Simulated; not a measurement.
The parent structure is SrTe in the rock salt structure (space group Fm-3m, No. 225; a = 6.607 Å). Axes: x, y, z lie along the cube axes.

Now apply this change: the cell is compressed by 0.58 % along x with no lateral relaxation, atoms relaxed at fixed cell.

Levels (PAW): PBEsol (420 eV, no spin-orbit coupling); r2SCAN (500 eV, spin-orbit coupling left out); HSE06 (420 eV, spin-orbit coupling left out).

One geometry, relaxed with PBEsol, under each level:

| level | band gap | lowest conduction level above the VBM at special points | electron mass | pressure |
|---|---|---|---|---|
| PBEsol | 1.55 eV | M 1.55 eV; X 1.55 eV; S₀ 2.67 eV; S 2.67 eV | 1.3 mₑ along k, 0.24 mₑ across (at M) | 0.21 GPa |
| r2SCAN | ___ | ___ | ___ | ___ |
| HSE06 | 2.35 eV | M 2.35 eV; X 2.35 eV; S₀ 3.54 eV; Γ 3.84 eV | – | – |

Task: Give the withheld r2SCAN results.

Result: 
- r2SCAN, band gap: 2.03 eV
- r2SCAN, lowest conduction level above the VBM at special points: M 2.03 eV; X 2.04 eV; S₀ 3.19 eV; S 3.19 eV
- r2SCAN, electron mass: 1.2 mₑ along k, 0.25 mₑ across (at M)
- r2SCAN, pressure: 1.97 GPa

Single points use the geometry relaxed with PBEsol. Their cutoffs differ, which shifts pressures a little. The hybrid gap comes from the SCF mesh plus the semilocal run's edge points and a few special points and is an upper bound. Spin-orbit coupling, missing from the scalar runs, can matter with Te. The cells carry an imposed strain or load. Masses are band curvatures over ±0.01 Å⁻¹ around the edge. Along k means along the line from Γ to the band edge. Whether these cells are dynamically stable was not tested. Labels are those of the standard path for the cell's own space group.
